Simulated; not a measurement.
This concerns the formation energy of the Al135O48 stack from Al metal and O2 gas, divided by twice its in-plane area. It is no surface energy: most of it is the heat of forming the buried oxide layers, and the two outer faces and the inner interfaces are counted in. Reaction: 135 Al (fcc) + 24 O2 (gas) → cell A.

Cell A: a stack of composition Al135O48 on the in-plane vectors of Al (fcc, Fm-3m) (111), but not a cut of that crystal, 183 atoms, hexagonal cell of 9.90 Å (84.9 Å²), symmetry Cm within 0.02 Å, 26.5 Å thick under 15 Å of vacuum, so it may be strained; planes from bottom to top: Al12 × 5 | O12 | Al9 | O12 | Al3 × 3 | O12 | Al9 | O12 | Al12 × 4; a model cell; spin state with PBE: run without spin, k-point mesh 4×4×1.
```yaml
crystal:
  lattice:
    - [9.89866, 0.00000, 0.00000]
    - [-4.94933, 8.57249, 0.00000]
    - [0.00000, 0.00000, 41.86609]
  atoms:
    - { symbol: Al, position: [0.93740, 0.10413, 0.23938] }
    - { symbol: Al, position: [0.93676, 0.93676, 0.29387] }
    - { symbol: Al, position: [0.10337, 0.10337, 0.34899] }
    - { symbol: Al, position: [0.93909, 0.10287, 0.40648] }
    - { symbol: Al, position: [0.77080, 0.27074, 0.23938] }
    - { symbol: Al, position: [0.77038, 0.10371, 0.29383] }
    - { symbol: Al, position: [0.93530, 0.26863, 0.34943] }
    - { symbol: Al, position: [0.76954, 0.27243, 0.40648] }
    - { symbol: Al, position: [0.27091, 0.27091, 0.23938] }
    - { symbol: Al, position: [0.27072, 0.10377, 0.29387] }
    - { symbol: Al, position: [0.43673, 0.27145, 0.34945] }
    - { symbol: Al, position: [0.26655, 0.26655, 0.40646] }
    - { symbol: Al, position: [0.10418, 0.43751, 0.23934] }
    - { symbol: Al, position: [0.10377, 0.27072, 0.29387] }
    - { symbol: Al, position: [0.27145, 0.43673, 0.34945] }
    - { symbol: Al, position: [0.10284, 0.43617, 0.40394] }
    - { symbol: Al, position: [0.10260, 0.10260, 0.51182] }
    - { symbol: Al, position: [0.93234, 0.26567, 0.47177] }
    - { symbol: Al, position: [0.43604, 0.27312, 0.47178] }
    - { symbol: Al, position: [0.27312, 0.43604, 0.47178] }
    - { symbol: Al, position: [0.43581, 0.43581, 0.54486] }
    - { symbol: Al, position: [0.27278, 0.60612, 0.58492] }
    - { symbol: Al, position: [0.10239, 0.26531, 0.58490] }
    - { symbol: Al, position: [0.93197, 0.43572, 0.58490] }
    - { symbol: Al, position: [0.10254, 0.43587, 0.52834] }
    - { symbol: O, position: [0.43590, 0.43590, 0.50105] }
    - { symbol: O, position: [0.25708, 0.59041, 0.50087] }
    - { symbol: O, position: [0.43607, 0.59413, 0.45056] }
    - { symbol: O, position: [0.94816, 0.43595, 0.50086] }
    - { symbol: O, position: [0.27806, 0.27806, 0.45054] }
    - { symbol: O, position: [0.10275, 0.43608, 0.45111] }
    - { symbol: O, position: [0.59413, 0.43607, 0.45056] }
    - { symbol: O, position: [0.10261, 0.28149, 0.50086] }
    - { symbol: O, position: [0.10235, 0.43568, 0.60568] }
    - { symbol: O, position: [0.26032, 0.26032, 0.60621] }
    - { symbol: O, position: [0.10246, 0.59026, 0.55594] }
    - { symbol: O, position: [0.61105, 0.43571, 0.60620] }
    - { symbol: O, position: [0.94801, 0.28134, 0.55593] }
    - { symbol: O, position: [0.10248, 0.10248, 0.55572] }
    - { symbol: O, position: [0.25693, 0.43579, 0.55594] }
    - { symbol: O, position: [0.43571, 0.61105, 0.60620] }
    - { symbol: Al, position: [0.76884, 0.26595, 0.65020] }
    - { symbol: Al, position: [0.76846, 0.10179, 0.70714] }
    - { symbol: Al, position: [0.93539, 0.26873, 0.76172] }
    - { symbol: Al, position: [0.76812, 0.26796, 0.81731] }
    - { symbol: Al, position: [0.93261, 0.10218, 0.65020] }
    - { symbol: Al, position: [0.93637, 0.93637, 0.70676] }
    - { symbol: Al, position: [0.10166, 0.10166, 0.76179] }
    - { symbol: Al, position: [0.93462, 0.10145, 0.81731] }
    - { symbol: Al, position: [0.10221, 0.43554, 0.65272] }
    - { symbol: Al, position: [0.10178, 0.26723, 0.70675] }
    - { symbol: Al, position: [0.26789, 0.43498, 0.76172] }
    - { symbol: Al, position: [0.10145, 0.43478, 0.81738] }
    - { symbol: Al, position: [0.27174, 0.27174, 0.65021] }
    - { symbol: Al, position: [0.26723, 0.10178, 0.70675] }
    - { symbol: Al, position: [0.43498, 0.26789, 0.76172] }
    - { symbol: Al, position: [0.26828, 0.26828, 0.81731] }
    - { symbol: Al, position: [0.77112, 0.93782, 0.18329] }
    - { symbol: Al, position: [0.60449, 0.10445, 0.18329] }
    - { symbol: Al, position: [0.93766, 0.27100, 0.18327] }
    - { symbol: Al, position: [0.10438, 0.10438, 0.18335] }
    - { symbol: Al, position: [0.60407, 0.43746, 0.23938] }
    - { symbol: Al, position: [0.60343, 0.27009, 0.29387] }
    - { symbol: Al, position: [0.77004, 0.43671, 0.34899] }
    - { symbol: Al, position: [0.60576, 0.43620, 0.40648] }
    - { symbol: Al, position: [0.43746, 0.60407, 0.23938] }
    - { symbol: Al, position: [0.43704, 0.43704, 0.29383] }
    - { symbol: Al, position: [0.60196, 0.60196, 0.34943] }
    - { symbol: Al, position: [0.43620, 0.60576, 0.40648] }
    - { symbol: Al, position: [0.93758, 0.60425, 0.23938] }
    - { symbol: Al, position: [0.93739, 0.43710, 0.29387] }
    - { symbol: Al, position: [0.10339, 0.60478, 0.34945] }
    - { symbol: Al, position: [0.93322, 0.59988, 0.40646] }
    - { symbol: Al, position: [0.77084, 0.77084, 0.23934] }
    - { symbol: Al, position: [0.77043, 0.60405, 0.29387] }
    - { symbol: Al, position: [0.93811, 0.77006, 0.34945] }
    - { symbol: Al, position: [0.76951, 0.76951, 0.40394] }
    - { symbol: Al, position: [0.76926, 0.43593, 0.51182] }
    - { symbol: Al, position: [0.59900, 0.59900, 0.47177] }
    - { symbol: Al, position: [0.10270, 0.60645, 0.47178] }
    - { symbol: Al, position: [0.93979, 0.76937, 0.47178] }
    - { symbol: Al, position: [0.10247, 0.76914, 0.54486] }
    - { symbol: Al, position: [0.93945, 0.93945, 0.58492] }
    - { symbol: Al, position: [0.76905, 0.59864, 0.58490] }
    - { symbol: Al, position: [0.59864, 0.76905, 0.58490] }
    - { symbol: Al, position: [0.76920, 0.76920, 0.52834] }
    - { symbol: O, position: [0.10257, 0.76924, 0.50105] }
    - { symbol: O, position: [0.92374, 0.92374, 0.50087] }
    - { symbol: O, position: [0.10273, 0.92746, 0.45056] }
    - { symbol: O, position: [0.61483, 0.76928, 0.50086] }
    - { symbol: O, position: [0.94473, 0.61140, 0.45054] }
    - { symbol: O, position: [0.76941, 0.76941, 0.45111] }
    - { symbol: O, position: [0.26080, 0.76940, 0.45056] }
    - { symbol: O, position: [0.76928, 0.61483, 0.50086] }
    - { symbol: O, position: [0.76902, 0.76902, 0.60568] }
    - { symbol: O, position: [0.92699, 0.59366, 0.60621] }
    - { symbol: O, position: [0.76913, 0.92359, 0.55594] }
    - { symbol: O, position: [0.27772, 0.76904, 0.60620] }
    - { symbol: O, position: [0.61467, 0.61467, 0.55593] }
    - { symbol: O, position: [0.76915, 0.43582, 0.55572] }
    - { symbol: O, position: [0.92359, 0.76913, 0.55594] }
    - { symbol: O, position: [0.10238, 0.94438, 0.60620] }
    - { symbol: Al, position: [0.43551, 0.59928, 0.65020] }
    - { symbol: Al, position: [0.43513, 0.43513, 0.70714] }
    - { symbol: Al, position: [0.60206, 0.60206, 0.76172] }
    - { symbol: Al, position: [0.43479, 0.60129, 0.81731] }
    - { symbol: Al, position: [0.59928, 0.43551, 0.65020] }
    - { symbol: Al, position: [0.60303, 0.26970, 0.70676] }
    - { symbol: Al, position: [0.76832, 0.43499, 0.76179] }
    - { symbol: Al, position: [0.60129, 0.43479, 0.81731] }
    - { symbol: Al, position: [0.76887, 0.76887, 0.65272] }
    - { symbol: Al, position: [0.76845, 0.60056, 0.70675] }
    - { symbol: Al, position: [0.93456, 0.76831, 0.76172] }
    - { symbol: Al, position: [0.76812, 0.76812, 0.81738] }
    - { symbol: Al, position: [0.93840, 0.60507, 0.65021] }
    - { symbol: Al, position: [0.93390, 0.43511, 0.70675] }
    - { symbol: Al, position: [0.10165, 0.60123, 0.76172] }
    - { symbol: Al, position: [0.93495, 0.60162, 0.81731] }
    - { symbol: Al, position: [0.43778, 0.27115, 0.18329] }
    - { symbol: Al, position: [0.27115, 0.43778, 0.18329] }
    - { symbol: Al, position: [0.60433, 0.60433, 0.18327] }
    - { symbol: Al, position: [0.77104, 0.43771, 0.18335] }
    - { symbol: Al, position: [0.27074, 0.77080, 0.23938] }
    - { symbol: Al, position: [0.27009, 0.60343, 0.29387] }
    - { symbol: Al, position: [0.43671, 0.77004, 0.34899] }
    - { symbol: Al, position: [0.27243, 0.76954, 0.40648] }
    - { symbol: Al, position: [0.10413, 0.93740, 0.23938] }
    - { symbol: Al, position: [0.10371, 0.77038, 0.29383] }
    - { symbol: Al, position: [0.26863, 0.93530, 0.34943] }
    - { symbol: Al, position: [0.10287, 0.93909, 0.40648] }
    - { symbol: Al, position: [0.60425, 0.93758, 0.23938] }
    - { symbol: Al, position: [0.60405, 0.77043, 0.29387] }
    - { symbol: Al, position: [0.77006, 0.93811, 0.34945] }
    - { symbol: Al, position: [0.59988, 0.93322, 0.40646] }
    - { symbol: Al, position: [0.43751, 0.10418, 0.23934] }
    - { symbol: Al, position: [0.43710, 0.93739, 0.29387] }
    - { symbol: Al, position: [0.60478, 0.10339, 0.34945] }
    - { symbol: Al, position: [0.43617, 0.10284, 0.40394] }
    - { symbol: Al, position: [0.43593, 0.76926, 0.51182] }
    - { symbol: Al, position: [0.26567, 0.93234, 0.47177] }
    - { symbol: Al, position: [0.76937, 0.93979, 0.47178] }
    - { symbol: Al, position: [0.60645, 0.10270, 0.47178] }
    - { symbol: Al, position: [0.76914, 0.10247, 0.54486] }
    - { symbol: Al, position: [0.60612, 0.27278, 0.58492] }
    - { symbol: Al, position: [0.43572, 0.93197, 0.58490] }
    - { symbol: Al, position: [0.26531, 0.10239, 0.58490] }
    - { symbol: Al, position: [0.43587, 0.10254, 0.52834] }
    - { symbol: O, position: [0.76924, 0.10257, 0.50105] }
    - { symbol: O, position: [0.59041, 0.25708, 0.50087] }
    - { symbol: O, position: [0.76940, 0.26080, 0.45056] }
    - { symbol: O, position: [0.28149, 0.10261, 0.50086] }
    - { symbol: O, position: [0.61140, 0.94473, 0.45054] }
    - { symbol: O, position: [0.43608, 0.10275, 0.45111] }
    - { symbol: O, position: [0.92746, 0.10273, 0.45056] }
    - { symbol: O, position: [0.43595, 0.94816, 0.50086] }
    - { symbol: O, position: [0.43568, 0.10235, 0.60568] }
    - { symbol: O, position: [0.59366, 0.92699, 0.60621] }
    - { symbol: O, position: [0.43579, 0.25693, 0.55594] }
    - { symbol: O, position: [0.94438, 0.10238, 0.60620] }
    - { symbol: O, position: [0.28134, 0.94801, 0.55593] }
    - { symbol: O, position: [0.43582, 0.76915, 0.55572] }
    - { symbol: O, position: [0.59026, 0.10246, 0.55594] }
    - { symbol: O, position: [0.76904, 0.27772, 0.60620] }
    - { symbol: Al, position: [0.10218, 0.93261, 0.65020] }
    - { symbol: Al, position: [0.10179, 0.76846, 0.70714] }
    - { symbol: Al, position: [0.26873, 0.93539, 0.76172] }
    - { symbol: Al, position: [0.10145, 0.93462, 0.81731] }
    - { symbol: Al, position: [0.26595, 0.76884, 0.65020] }
    - { symbol: Al, position: [0.26970, 0.60303, 0.70676] }
    - { symbol: Al, position: [0.43499, 0.76832, 0.76179] }
    - { symbol: Al, position: [0.26796, 0.76812, 0.81731] }
    - { symbol: Al, position: [0.43554, 0.10221, 0.65272] }
    - { symbol: Al, position: [0.43511, 0.93390, 0.70675] }
    - { symbol: Al, position: [0.60123, 0.10165, 0.76172] }
    - { symbol: Al, position: [0.43478, 0.10145, 0.81738] }
    - { symbol: Al, position: [0.60507, 0.93840, 0.65021] }
    - { symbol: Al, position: [0.60056, 0.76845, 0.70675] }
    - { symbol: Al, position: [0.76831, 0.93456, 0.76172] }
    - { symbol: Al, position: [0.60162, 0.93495, 0.81731] }
    - { symbol: Al, position: [0.10445, 0.60449, 0.18329] }
    - { symbol: Al, position: [0.93782, 0.77112, 0.18329] }
    - { symbol: Al, position: [0.27100, 0.93766, 0.18327] }
    - { symbol: Al, position: [0.43771, 0.77104, 0.18335] }
```

Reference: Al (fcc, Fm-3m), 12 atoms in the cell, the relaxed perfect crystal repeated, atoms not moved again, k-point mesh 4×4×15 on the run's own vectors.

Reference: an isolated O2 molecule (triplet) in a box of 11 × 11 × 13 Å.

Plane-wave PAW calculations with the program, its default PAW set, cutoff 420 eV, 500 eV for r2SCAN. The structures are at rest with PBE, within the held lattices; other levels are single points on them. Neutral cells; Fermi-Dirac smearing of at most 0.10 eV in the solids, energies taken to zero width. The lattices are those relaxed with PBE or held as stated, so at other levels the solids can be strained, which adds to the spread. Larger cells are relaxed on a coarser mesh till forces fall under 0.03 eV/Å, which some starts already meet. A dispersion term (D3(BJ), or D4 for r2SCAN) was computed beside these levels and is taken off wherever the name lacks it. The PAW files were made for PBE and serve at the other functionals too. Space groups of crystals are read within 0.01 Å. Static lattices, no vibrational contributions. Cells are local rest points, mostly with their start's symmetry. No correction for cell size. Cell A has symmetry Cm within 0.02 Å and got no random move, so less symmetric positions, which may lie lower, weren't tried.

**Question.** Give the value at the level r2SCAN.

**Answer.** -22.58 J/m², for 135 Al (fcc) + 24 O2 (gas) → cell A.

**Question.** List the value at the remaining levels and say how far they part.

**Answer.** 
```csv
Functional,value (J/m²),less r2SCAN
PBE,-20.43,2.15
```

The levels shown span 2.15 J/m², from r2SCAN (-22.58) to PBE (-20.43).
